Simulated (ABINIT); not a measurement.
Several settings converged on HfO2 (I4mm, 3 atoms in the cell)

```xyz
3
Lattice="0.0000 2.5324 2.5324 2.5324 0.0000 2.5324 2.5324 2.5324 0.0000" Properties=species:S:1:pos:R:3 pbc="T T T"
Hf     0.0000     0.0000     0.0500
O      1.2662     1.2662     1.2662
O      3.7986     3.7986     3.7986
```

Base method: PBE, norm-conserving pseudopotentials (PseudoDojo nc-sr-05 PBE standard) (plane waves; ABINIT).

Base settings: pseudos = [Hf.upf, O.upf]; ecut = 84 Ry; occopt = 3; tsmear = 0.00073499 Ha; ngkpt = 3 3 3; nshiftk = 1; shiftk = 0 0 0; potentials = PseudoDojo nc-sr-05 PBE standard; nband = 17; kptopt = 1.

The count of work is k-points × plane waves × bands × iterations; it is no time. 

**The cutoff for other potential files**

Level: DFT, PBE, plane waves, norm-conserving pseudopotentials (PseudoDojo nc-fr-04 PBE standard).

In this ladder: potentials = PseudoDojo nc-fr-04 PBE standard.

The second cell is the first with its lattice scaled by 0.98.

The mesh stays at the base's, so the ladder's end is converged at best in this setting alone.

Only quantities that move along the ladder and can be compared are tabulated; the gap is left out on so coarse a mesh.

| ecut | free energy less the last step's (meV/atom) | energy of the compressed cell less the first (meV/atom) | pressure (GPa) | largest difference of a force vector from the last step's (eV/Å) | count of work / last |
|---|---|---|---|---|---|
| 38 Ry | 2196.42 | -17.77 | -98.09 | 0.095 | 0.089 |
| 46 Ry | 798.69 | 16.49 | -47.43 | 0.029 | 0.13 |
| 58 Ry | 111.17 | 46.54 | -8.63 | 0.003 | 0.20 |
| 72 Ry | 6.20 | 44.15 | 1.57 | 0.001 | 0.28 |
| 84 Ry | 0.44 | 43.93 | 2.59 | 0.000 | 0.35 |
| 100 Ry | 0.21 | 43.93 | 2.62 | 0.000 | 0.46 |
| 126 Ry | 0.10 | 43.93 | 2.63 | 0.000 | 0.65 |
| 168 Ry | 0.00 | 43.93 | 2.63 | 0.000 | 1.0 |

Coarsest ecut that holds the energy of the compressed cell less the first within 2 meV/atom of the last step, with all finer ones: 72 Ry, at 0.28 of the last step's count of work; the step before is off by 2.6 meV/atom.

Coarsest ecut that holds the free energy within 2 meV/atom of the last step, with all finer ones: 84 Ry, at 0.35 of the last step's count of work; the step before is off by 6.2 meV/atom.

Coarsest ecut that holds the pressure within 0.05 GPa of the last step, with all finer ones: 84 Ry, at 0.35 of the last step's count of work; the step before is off by 1.1 GPa.

The energy difference between the two cells stays within 1 meV/atom of the last step's from 72 Ry on, the total only from 84 Ry on: much of the error is common to both cells and cancels.

At the lowest cutoff the pressure lies 101 GPa under the last step's, the usual sign of Pulay stress in an incomplete plane-wave basis.

**The setting fft**

The mesh stays at the base's, so the ladder's end is converged at best in this setting alone.

Only quantities that move along the ladder and can be compared are tabulated; the gap is left out on so coarse a mesh.

```csv
boxcutmin,free energy less the last step's (meV/atom),pressure (GPa),largest difference of a force vector from the last step's (eV/Å)
1.2,-85.74,7.38,0.016
1.5,-3.22,3.02,0.000
1.8,-0.02,2.60,0.000
2.5,0.00,2.60,0.000
```

Coarsest boxcutmin that holds the forces within 0.01 eV/Å of the last step, with all finer ones: 1.5; the step before is off by 0.016 eV/Å.

Coarsest boxcutmin that holds the pressure within 0.2 GPa of the last step, with all finer ones: 1.8; the step before is off by 0.42 GPa.

Coarsest boxcutmin that holds the free energy within 1 meV/atom of the last step, with all finer ones: 1.8; the step before is off by 3.2 meV/atom.

On the base run: the starting cell has typed, rounded lattice constants, without a prior relaxation at this level. Its lattice was rescaled by up to half a per cent. One atom was moved a little off its site on purpose.
